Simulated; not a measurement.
The parent structure is TaC in the rock salt structure (space group Fm-3m, No. 225; a = 4.4623 Å; relaxed with 0.1 eV smearing). Axes: x, y, z lie along the cube axes.

The values are results of DFT with r2SCAN, PAW potentials and a 500 eV plane-wave cutoff, no spin-orbit coupling, not measurements.

One change was made to it. Results:

| quantity | base | after |
|---|---|---|
| energy relative to the base (free energy F) | 0 meV/atom | +2.9 meV/atom |
| volume per atom | 11.11 Å³ | 11.02 Å³ |

Name the change that was made.
(A) uniaxial strain ε_zz = −4.29 %
(B) biaxial strain −4.02 %, plane normal [110]
(C) biaxial strain +1.73 %, plane normal [111]
(D) biaxial strain +4.61 %, plane normal [111]
(E) 8 GPa uniaxial compression along x

E, 8 GPa uniaxial compression along x. For comparison, the energy relative to the base in the other runs: uniaxial strain ε_zz = −4.29 % gives +56 meV/atom; biaxial strain +1.73 %, plane normal [111] gives +13 meV/atom; biaxial strain −4.02 %, plane normal [110] gives +87 meV/atom; biaxial strain +4.61 %, plane normal [111] gives +88 meV/atom.

Only the symmetry that the load breaks is released, and stability is untested.
